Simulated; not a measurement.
```
CELL_PARAMETERS angstrom
      4.36992     0.00000     0.00000
      0.00000     4.36992     0.00000
      0.00000     0.00000    37.35443
ATOMIC_POSITIONS crystal
  Zn 0.00000 0.00000 0.00257
  Se 0.50000 0.00000 0.03781
  Zn 0.50000 0.50000 0.07272
  Se 0.00000 0.50000 0.10742
  Zn 0.00000 0.00000 0.14220
  Se 0.50000 0.00000 0.17696
  Zn 0.50000 0.50000 0.21173
  Se 0.00000 0.50000 0.24648
  Zn 0.00000 0.00000 0.28125
  Se 0.50000 0.00000 0.31601
  Zn 0.50000 0.50000 0.35078
  Se 0.00000 0.50000 0.38554
  Zn 0.00000 0.00000 0.42030
  Se 0.50000 0.00000 0.45507
  Zn 0.50000 0.50000 0.48983
  Se 0.00000 0.50000 0.52460
  Zn 0.00000 0.00000 0.55935
  Se 0.50000 0.00000 0.59412
  Zn 0.50000 0.50000 0.62888
  Se 0.00000 0.50000 0.66365
  Zn 0.00000 0.00000 0.69841
  Se 0.50000 0.00000 0.73318
  Zn 0.50000 0.50000 0.76789
  Se 0.00000 0.50000 0.80280
  Zn 0.00000 0.00000 0.83804
  Te 0.50000 0.00000 0.87912
  Zn 0.50000 0.50000 0.92030
  Te 0.00000 0.50000 0.96149
```

Computed with PBE (plane waves to 420 eV, PAW). Spin–orbit coupling is left out; with elements this heavy it can move edges by tenths of an eV. Its k-point mesh 6×6×1, Fermi–Dirac width 0.01 eV.

**Question.** This cell holds two materials in layers. Name them, and give its gap.

**Answer.** A (001) superlattice of 12 double layers of ZnSe and 2 of ZnTe (both in the zinc blende type), in-plane lattice that of ZnTe; the cell holds Zn14Se12Te2.
```
Property                                                              Value
------------------------------------------------------------------  -------
PBE gap of the superlattice over the mesh and listed points off it  0.63 eV
```
